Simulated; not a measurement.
Start of a relaxation of fcc Al (1 1 0) on cubic ZrO2 (1 1 0) (film strained to the substrate, faces as cut), prepared with a machine-learned potential:

```yaml
crystal:
  lattice:
    - [7.23513, 0.00000, -0.03336]
    - [0.00000, 5.11601, -0.01196]
    - [1.37979, 0.36176, 27.80628]
  atoms:
    - { symbol: O, position: [0.58869, 0.74538, 0.11252] }
    - { symbol: O, position: [0.16878, 0.77953, 0.09770] }
    - { symbol: O, position: [0.87821, 0.78112, 0.04799] }
    - { symbol: O, position: [0.49501, 0.86218, 0.02305] }
    - { symbol: O, position: [0.87427, 0.32648, 0.01254] }
    - { symbol: O, position: [0.37260, 0.35859, 0.04628] }
    - { symbol: O, position: [0.66439, 0.24931, 0.09973] }
    - { symbol: O, position: [0.07406, 0.27442, 0.10454] }
    - { symbol: O, position: [0.04994, 0.67794, 0.24640] }
    - { symbol: O, position: [0.62570, 0.70744, 0.23347] }
    - { symbol: O, position: [0.33696, 0.65782, 0.18698] }
    - { symbol: O, position: [0.88021, 0.67348, 0.16271] }
    - { symbol: O, position: [0.37427, 0.18767, 0.16159] }
    - { symbol: O, position: [0.82923, 0.18524, 0.18130] }
    - { symbol: O, position: [0.11343, 0.17270, 0.23326] }
    - { symbol: O, position: [0.56028, 0.21061, 0.24508] }
    - { symbol: O, position: [0.53544, 0.78048, 0.38583] }
    - { symbol: O, position: [0.06995, 0.79979, 0.36236] }
    - { symbol: O, position: [0.78198, 0.73418, 0.31622] }
    - { symbol: O, position: [0.34831, 0.73250, 0.30267] }
    - { symbol: O, position: [0.84791, 0.23076, 0.30434] }
    - { symbol: O, position: [0.29482, 0.24191, 0.31617] }
    - { symbol: O, position: [0.57613, 0.26713, 0.37014] }
    - { symbol: O, position: [0.02959, 0.27493, 0.38648] }
    - { symbol: O, position: [0.00569, 0.68706, 0.51797] }
    - { symbol: O, position: [0.53436, 0.68580, 0.50183] }
    - { symbol: O, position: [0.25223, 0.71008, 0.44413] }
    - { symbol: O, position: [0.81880, 0.71828, 0.43802] }
    - { symbol: O, position: [0.32245, 0.20514, 0.44703] }
    - { symbol: O, position: [0.74765, 0.21068, 0.45153] }
    - { symbol: O, position: [0.03466, 0.16488, 0.50788] }
    - { symbol: O, position: [0.51288, 0.13124, 0.53659] }
    - { symbol: Zr, position: [0.38797, 0.03470, 0.09178] }
    - { symbol: Zr, position: [0.87669, 0.96617, 0.11237] }
    - { symbol: Zr, position: [0.64457, 0.53407, 0.04324] }
    - { symbol: Zr, position: [0.10859, 0.51929, 0.04094] }
    - { symbol: Zr, position: [0.84246, 0.96879, 0.24678] }
    - { symbol: Zr, position: [0.34498, 0.93957, 0.23855] }
    - { symbol: Zr, position: [0.10584, 0.43447, 0.17661] }
    - { symbol: Zr, position: [0.60230, 0.46101, 0.17189] }
    - { symbol: Zr, position: [0.30170, 0.01138, 0.37901] }
    - { symbol: Zr, position: [0.80447, 0.99066, 0.37716] }
    - { symbol: Zr, position: [0.56779, 0.46478, 0.30374] }
    - { symbol: Zr, position: [0.07025, 0.49898, 0.31434] }
    - { symbol: Zr, position: [0.77005, 0.93460, 0.50755] }
    - { symbol: Zr, position: [0.26987, 0.92437, 0.50968] }
    - { symbol: Zr, position: [0.03122, 0.44393, 0.45637] }
    - { symbol: Zr, position: [0.53664, 0.49594, 0.43869] }
    - { symbol: Al, position: [0.90615, 0.42563, 0.64810] }
    - { symbol: Al, position: [0.24042, 0.11493, 0.65102] }
    - { symbol: Al, position: [0.58423, 0.76482, 0.64941] }
    - { symbol: Al, position: [0.92224, 0.93063, 0.61208] }
    - { symbol: Al, position: [0.24605, 0.62153, 0.61151] }
    - { symbol: Al, position: [0.54247, 0.27289, 0.59571] }
    - { symbol: Al, position: [0.58020, 0.76483, 0.75061] }
    - { symbol: Al, position: [0.91613, 0.43799, 0.74928] }
    - { symbol: Al, position: [0.24898, 0.11216, 0.74776] }
    - { symbol: Al, position: [0.58817, 0.26289, 0.70091] }
    - { symbol: Al, position: [0.91604, 0.93928, 0.70985] }
    - { symbol: Al, position: [0.25528, 0.61296, 0.70728] }
    - { symbol: Al, position: [0.24506, 0.10232, 0.84285] }
    - { symbol: Al, position: [0.55190, 0.77511, 0.85134] }
    - { symbol: Al, position: [0.90671, 0.40259, 0.84974] }
    - { symbol: Al, position: [0.23628, 0.60409, 0.80449] }
    - { symbol: Al, position: [0.58456, 0.27333, 0.80147] }
    - { symbol: Al, position: [0.90410, 0.91110, 0.80987] }
    - { symbol: Al, position: [0.86555, 0.33899, 0.94710] }
    - { symbol: Al, position: [0.17556, 0.07345, 0.93625] }
    - { symbol: Al, position: [0.48909, 0.84619, 0.95688] }
    - { symbol: Al, position: [0.84408, 0.83828, 0.91113] }
    - { symbol: Al, position: [0.21220, 0.57734, 0.90499] }
    - { symbol: Al, position: [0.53977, 0.29541, 0.90289] }
```

Calculation: PBE (plane waves to 420 eV, PAW). No spin–orbit coupling; the runs are not spin-polarised. Its k-point mesh 4×5×1, Fermi–Dirac width 0.05 eV.

Held fixed: cell quantities a, b, gamma; free forces relaxed under 0.04 eV/Å.

### Question
What does it relax into, and how much energy is released?

### Answer
The energy falls by 0.902 eV, and the end has space group P1.

```yaml
crystal:
  lattice:
    - [7.23454, -0.00014, -0.09836]
    - [0.00002, 5.11601, -0.00932]
    - [1.12892, 0.37563, 27.60767]
  atoms:
    - { symbol: O, position: [0.60167, 0.74810, 0.11250] }
    - { symbol: O, position: [0.17998, 0.77730, 0.09420] }
    - { symbol: O, position: [0.88345, 0.77769, 0.04755] }
    - { symbol: O, position: [0.49085, 0.85142, 0.02341] }
    - { symbol: O, position: [0.87408, 0.32886, 0.01518] }
    - { symbol: O, position: [0.38126, 0.35589, 0.04637] }
    - { symbol: O, position: [0.67422, 0.25005, 0.09992] }
    - { symbol: O, position: [0.08858, 0.27239, 0.10313] }
    - { symbol: O, position: [0.07408, 0.69283, 0.24623] }
    - { symbol: O, position: [0.64666, 0.71482, 0.23133] }
    - { symbol: O, position: [0.35178, 0.66850, 0.18449] }
    - { symbol: O, position: [0.90367, 0.69130, 0.16186] }
    - { symbol: O, position: [0.39191, 0.19581, 0.16061] }
    - { symbol: O, position: [0.84687, 0.19946, 0.18046] }
    - { symbol: O, position: [0.13747, 0.18565, 0.23108] }
    - { symbol: O, position: [0.57482, 0.21909, 0.24497] }
    - { symbol: O, position: [0.55880, 0.77492, 0.38344] }
    - { symbol: O, position: [0.10103, 0.79063, 0.36131] }
    - { symbol: O, position: [0.80779, 0.73843, 0.31455] }
    - { symbol: O, position: [0.37608, 0.73655, 0.29943] }
    - { symbol: O, position: [0.87363, 0.23372, 0.30047] }
    - { symbol: O, position: [0.31956, 0.25182, 0.31759] }
    - { symbol: O, position: [0.61317, 0.26671, 0.36884] }
    - { symbol: O, position: [0.04799, 0.26897, 0.38479] }
    - { symbol: O, position: [0.03515, 0.69267, 0.51476] }
    - { symbol: O, position: [0.57154, 0.70393, 0.50004] }
    - { symbol: O, position: [0.28547, 0.71083, 0.44439] }
    - { symbol: O, position: [0.84853, 0.72755, 0.43505] }
    - { symbol: O, position: [0.35190, 0.21210, 0.44261] }
    - { symbol: O, position: [0.77696, 0.22929, 0.45432] }
    - { symbol: O, position: [0.07256, 0.17325, 0.50612] }
    - { symbol: O, position: [0.51862, 0.14875, 0.53658] }
    - { symbol: Zr, position: [0.39382, 0.03505, 0.09119] }
    - { symbol: Zr, position: [0.89012, 0.97288, 0.10995] }
    - { symbol: Zr, position: [0.64869, 0.53366, 0.04571] }
    - { symbol: Zr, position: [0.11652, 0.52518, 0.03718] }
    - { symbol: Zr, position: [0.86557, 0.97145, 0.24363] }
    - { symbol: Zr, position: [0.36348, 0.94484, 0.23613] }
    - { symbol: Zr, position: [0.12479, 0.44328, 0.17383] }
    - { symbol: Zr, position: [0.61897, 0.46576, 0.17109] }
    - { symbol: Zr, position: [0.32907, 0.00709, 0.37745] }
    - { symbol: Zr, position: [0.83176, 0.98736, 0.37458] }
    - { symbol: Zr, position: [0.59188, 0.47038, 0.30337] }
    - { symbol: Zr, position: [0.09471, 0.49759, 0.31248] }
    - { symbol: Zr, position: [0.80369, 0.93898, 0.50570] }
    - { symbol: Zr, position: [0.29949, 0.93099, 0.50778] }
    - { symbol: Zr, position: [0.06038, 0.44990, 0.45415] }
    - { symbol: Zr, position: [0.56564, 0.49990, 0.43820] }
    - { symbol: Al, position: [0.86280, 0.42352, 0.64901] }
    - { symbol: Al, position: [0.20571, 0.10000, 0.64926] }
    - { symbol: Al, position: [0.53201, 0.74402, 0.65060] }
    - { symbol: Al, position: [0.87087, 0.92539, 0.61152] }
    - { symbol: Al, position: [0.20251, 0.60637, 0.60541] }
    - { symbol: Al, position: [0.53423, 0.24175, 0.59854] }
    - { symbol: Al, position: [0.52631, 0.75341, 0.75410] }
    - { symbol: Al, position: [0.85749, 0.42277, 0.75242] }
    - { symbol: Al, position: [0.19189, 0.09169, 0.75282] }
    - { symbol: Al, position: [0.52847, 0.25087, 0.70374] }
    - { symbol: Al, position: [0.85961, 0.92512, 0.70730] }
    - { symbol: Al, position: [0.19821, 0.59576, 0.70515] }
    - { symbol: Al, position: [0.18113, 0.08411, 0.85421] }
    - { symbol: Al, position: [0.51040, 0.76120, 0.85504] }
    - { symbol: Al, position: [0.84775, 0.41117, 0.85224] }
    - { symbol: Al, position: [0.18634, 0.58563, 0.80679] }
    - { symbol: Al, position: [0.51712, 0.25152, 0.80572] }
    - { symbol: Al, position: [0.85164, 0.92071, 0.80762] }
    - { symbol: Al, position: [0.84521, 0.36228, 0.95002] }
    - { symbol: Al, position: [0.16968, 0.07066, 0.95185] }
    - { symbol: Al, position: [0.49794, 0.81340, 0.95756] }
    - { symbol: Al, position: [0.84345, 0.88097, 0.90935] }
    - { symbol: Al, position: [0.17998, 0.57726, 0.91515] }
    - { symbol: Al, position: [0.50606, 0.28307, 0.91017] }
```
